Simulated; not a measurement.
Base system: Ba in the bcc (W type) structure (space group Im-3m, No. 229; a = 5.0687 Å).

The other end (x = 1) is Ca in the bcc (W type) structure (space group Im-3m, No. 229; a model cell): 43.32 Å³/atom, gap zero; this end may not be an ambient phase.

Method: r2SCAN/PAW, no spin-orbit coupling.

Base values:

* **Shortest interatomic distance**: 4.390 Å

One thing is altered: a fraction x = 0.75 of the Ba sites is given to Ca, ordered in a cell of 4 atoms (starting symmetry P4/mmm) and fully relaxed.

Tabulated Pauling electronegativity and covalent radius: Ba 0.89, 2.15 Å; Ca 1.00, 1.76 Å.

Starting cell:

```yaml
crystal:
  lattice:
    - [0.00000, -4.60312, 0.00000]
    - [0.00000, 0.00000, -4.60312]
    - [9.20624, 0.00000, 0.00000]
  atoms:
    - { symbol: Ba, position: [0.00000, 0.00000, 0.00000] }
    - { symbol: Ca, position: [0.50000, 0.50000, 0.75000] }
    - { symbol: Ca, position: [0.00000, 0.00000, 0.50000] }
    - { symbol: Ca, position: [0.50000, 0.50000, 0.25000] }
```

Problem. What happens to the shortest interatomic distance, mixing energy and deviation of the volume from the linear?

Solution. The shortest interatomic distance shrinks by 0.5424 Å, from 4.390 Å to 3.847 Å; the mixing energy amounts to +0.02 eV/atom (to 0.01 eV only: unlike meshes or grids); the deviation of the volume from the linear (Vegard-type) interpolation amounts to -0.5 %.

Each cell is one ordered arrangement of few atoms, which overstates ordering effects compared with a random alloy. No phonon test of stability was made. This is not the structure that Ca has at room temperature and ambient pressure.
